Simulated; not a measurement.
The parent structure is RuO$_{2}$ in the rutile structure (space group P4_2/mnm, No. 136; a = 4.523 Å, c = 3.119 Å).

(Cell as relaxed with PBE.)

Levels (PAW): PBE (420 eV, no SOC); PBEsol (420 eV, no SOC).

Each level relaxes its own structure.

| base | PBE | PBEsol |
|---|---|---|
| volume per atom | 10.64 Å³ | 10.28 Å³ |
| lattice parameter a | 4.523 Å | 4.466 Å |
| band gap | zero | zero |

Modification: cell and atoms relaxed at a pressure of 15 GPa.

| quantity | PBE | PBEsol |
|---|---|---|
| volume per atom | 10.09 Å³ | 9.79 Å³ |
| c/a ratio | 0.698 | 0.701 |
| band gap | zero | zero |

PBE's volume per atom lies 0.295 Å³ above PBEsol's (3.0 %); PBE's c/a ratio lies 0.003 below PBEsol's; the two agree on the band gap. Neither level is exact; PBEsol is the comparison here, not a measurement.

Load acts through the strain it causes; cell and atoms are relaxed under it. Whether these cells are dynamically stable was not tested. No other phases were tried under pressure. No Hubbard U is applied, and correlation can decide whether such a compound is a metal. All final runs are without spin polarisation.
